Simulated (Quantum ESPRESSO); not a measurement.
Worked example: self-consistent single point of Mg₁₆Al₁₂Ge (I-43m, 29 atoms in the cell) in Quantum ESPRESSO.

Method of the run: PBEsol, PseudoDojo standard norm-conserving (PBESOL) pseudopotentials (plane waves; Quantum ESPRESSO).

The change in words: lattice scaled by 0.97; ecutwfc: 85 Ry → 51 Ry. Reference geometry:
```yaml
crystal:
  lattice:
    - [5.14155, 5.14155, 5.14155]
    - [-5.14155, 5.14155, 5.14155]
    - [-5.14155, -5.14155, 5.14155]
  atoms:
    - { symbol: Mg, position: [0.71518, 0.59831, 0.40169] }
    - { symbol: Mg, position: [0.00000, 0.40169, 0.31349] }
    - { symbol: Mg, position: [0.28482, 0.31349, 0.68651] }
    - { symbol: Mg, position: [0.00000, 0.68651, 0.59831] }
    - { symbol: Mg, position: [0.68651, 0.31349, 0.28482] }
    - { symbol: Mg, position: [0.31349, 0.40169, 0.00000] }
    - { symbol: Mg, position: [0.40169, 0.59831, 0.71518] }
    - { symbol: Mg, position: [0.59831, 0.68651, 0.00000] }
    - { symbol: Mg, position: [0.59831, 0.00000, 0.31349] }
    - { symbol: Mg, position: [0.68651, 0.71518, 0.68651] }
    - { symbol: Mg, position: [0.31349, 0.00000, 0.59831] }
    - { symbol: Mg, position: [0.40169, 0.28482, 0.40169] }
    - { symbol: Mg, position: [0.66616, 0.33384, 0.66616] }
    - { symbol: Mg, position: [0.00000, 0.66616, 0.00000] }
    - { symbol: Mg, position: [0.33384, 0.00000, 0.00000] }
    - { symbol: Mg, position: [0.00000, 0.00000, 0.33384] }
    - { symbol: Al, position: [0.81676, 0.81327, 0.18673] }
    - { symbol: Al, position: [0.00000, 0.18673, 0.63003] }
    - { symbol: Al, position: [0.18324, 0.63003, 0.36997] }
    - { symbol: Al, position: [0.00000, 0.36997, 0.81327] }
    - { symbol: Al, position: [0.36997, 0.63003, 0.18324] }
    - { symbol: Al, position: [0.63003, 0.18673, 0.00000] }
    - { symbol: Al, position: [0.18673, 0.81327, 0.81676] }
    - { symbol: Al, position: [0.81327, 0.36997, 0.00000] }
    - { symbol: Al, position: [0.81327, 0.00000, 0.63003] }
    - { symbol: Al, position: [0.36997, 0.81676, 0.36997] }
    - { symbol: Al, position: [0.63003, 0.00000, 0.81327] }
    - { symbol: Al, position: [0.18673, 0.18324, 0.18673] }
    - { symbol: Ge, position: [0.00000, 0.00000, 0.00000] }
```

Reference input (self-consistent single point, DFT, PBEsol, plane waves, PseudoDojo standard norm-conserving (PBESOL) pseudopotentials): ecutwfc = 85 Ry; occupations = smearing; smearing = gaussian; degauss = 0.0073499 Ry; potentials = {Mg: Mg.upf, Al: Al.upf, Ge: Ge.upf}; K_POINTS = automatic 3 3 3 0 0 0; conv_thr = 1e-10 Ry. This run's input differs from it in these lines:

```diff
@@ -10,6 +10,6 @@
     ibrav = 3
-    celldm(1) = 19.432242712
+    celldm(1) = 18.849273541
     nat = 29
     ntyp = 3
-    ecutwfc = 85
+    ecutwfc = 51
     occupations = 'smearing'
```

Log, with long lists cut:

```
     Self-consistent Calculation

     iteration #  1     ecut=    51.00 Ry     beta= 0.70

     Threshold (ethr) on eigenvalues was too large:
     Diagonalizing with lowered threshold

     total energy              =   -2127.59952110 Ry
     estimated scf accuracy    <       0.77939745 Ry

     iteration #  2     ecut=    51.00 Ry     beta= 0.70

     total energy              =   -2127.51825882 Ry
     estimated scf accuracy    <       1.23374900 Ry

     iteration #  3     ecut=    51.00 Ry     beta= 0.70

     total energy              =   -2127.75820559 Ry
     estimated scf accuracy    <       0.57344361 Ry

   [... 6 blocks of this kind left out ...]

     iteration # 10     ecut=    51.00 Ry     beta= 0.70

     total energy              =   -2127.85489243 Ry
     estimated scf accuracy    <          6.4E-09 Ry

     iteration # 11     ecut=    51.00 Ry     beta= 0.70
     End of self-consistent calculation

     the Fermi energy is     8.2713 ev

!    total energy              =   -2127.85489243 Ry
     estimated scf accuracy    <          5.8E-11 Ry
     smearing contrib. (-TS)   =      -0.00615395 Ry
     internal energy E=F+TS    =   -2127.84873848 Ry

     convergence has been achieved in  11 iterations

     Forces acting on atoms (cartesian axes, Ry/au):

     atom    1 type  1   force =     0.00335517   -0.00185747    0.00335517
     atom    2 type  1   force =    -0.00335517    0.00185747    0.00335517
     atom    3 type  1   force =    -0.00335517   -0.00185747   -0.00335517
     atom    4 type  1   force =     0.00335517    0.00185747   -0.00335517
     atom    5 type  1   force =     0.00185747    0.00335517   -0.00335517
   [... 20 lines left out ...]
   [... lines left out ...]

     Total force =     0.037673     Total SCF correction =     0.000016

          total   stress  (Ry/bohr**3)                   (kbar)     P=     -901.81
  -0.00613035   0.00000000   0.00000000         -901.81        0.00        0.00
   0.00000000  -0.00613035  -0.00000000            0.00     -901.81       -0.00
  -0.00000000   0.00000000  -0.00613035           -0.00        0.00     -901.81

   JOB DONE.
```

The run converged in 11 iterations. Against the reference run the free energy rises by 1.87 eV/atom, the pressure goes from 2.84 to -90.18 GPa and the largest force goes from 0.115 to 0.349 eV/Å. The energy rise and the negative pressure come mainly from the cutoff, which is too low for these pseudopotentials (the pressure through Pulay stress), and aren't the material's response: compression alone would raise the pressure.

The starting cell comes from a database of computed structures (which also holds hypothetical and non-ambient phases and stackings), without a prior relaxation at this level. Its lattice was rescaled by a random factor within 2.5 % of one. For this run, on top of that: lattice scaled by 0.97.

Cost on one core of a shared machine: roughly 4 min.
